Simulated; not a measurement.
Consider a 16-atom cell of Be(Se,Te) started in the zinc blende structure, site fractions Se 0.375, Te 0.625, short-range order -0.07 among the nearest mixed sites (0 is random, a negative value favours unlike neighbours), space group R3m at the end, an ordered arrangement that its symmetry holds. Its start:

```
CELL_PARAMETERS angstrom
      0.00000     5.47298     5.47298
      5.47298     0.00000     5.47298
      5.47157     5.47157     0.00141
ATOMIC_POSITIONS crystal
  Be 0.00741 0.00399 0.98118
  Be 0.00770 0.99018 0.51194
  Be 0.00741 0.50741 0.98118
  Be 0.99536 0.49536 0.51393
  Be 0.50057 0.00057 0.99828
  Be 0.49018 0.99018 0.51194
  Be 0.50399 0.50741 0.98118
  Be 0.49018 0.50770 0.51194
  Te 0.12132 0.12505 0.12859
  Se 0.12446 0.12725 0.62384
  Te 0.12303 0.62303 0.13090
  Se 0.12446 0.62446 0.62384
  Te 0.62505 0.12505 0.12859
  Te 0.62658 0.12658 0.62026
  Te 0.62505 0.62132 0.12859
  Se 0.62725 0.62446 0.62384
```

The mixing enthalpy is taken against the end members in the zinc blende type, relaxed in the same cell and mesh.

Method: PBE (plane waves to 420 eV, PAW). Spin–orbit coupling is left out; with elements this heavy it can move edges by tenths of an eV. Its k-point mesh 4×4×4, Fermi–Dirac width 0.01 eV.

```
end member  weight  volume per atom (Å³)  PBE gap (eV)
----------  ------  --------------------  ------------
BeSe         0.375                 17.37          2.68
BeTe         0.625                 22.67          2.02
```

Question: Predict the alloy's volume, bond lengths, mixing enthalpy and gap.

Answer: 
```
Quantity                                                                                           Value
----------------------------------------------------------  --------------------------------------------
volume per atom                                                                                 20.69 Å³
Be–Te bonds (within 1.22 times the sum of covalent radii)   2.421 Å on average, from 2.374 to 2.468 (20)
Be–Se bonds (within 1.22 times the sum of covalent radii)   2.308 Å on average, from 2.264 to 2.356 (12)
mixing enthalpy per site of the mixed sublattice                                                  79 meV
departure of the mean lattice parameter from Vegard's line                                        +0.2 %
PBE gap over the mesh and listed points off it                                                   1.80 eV
```
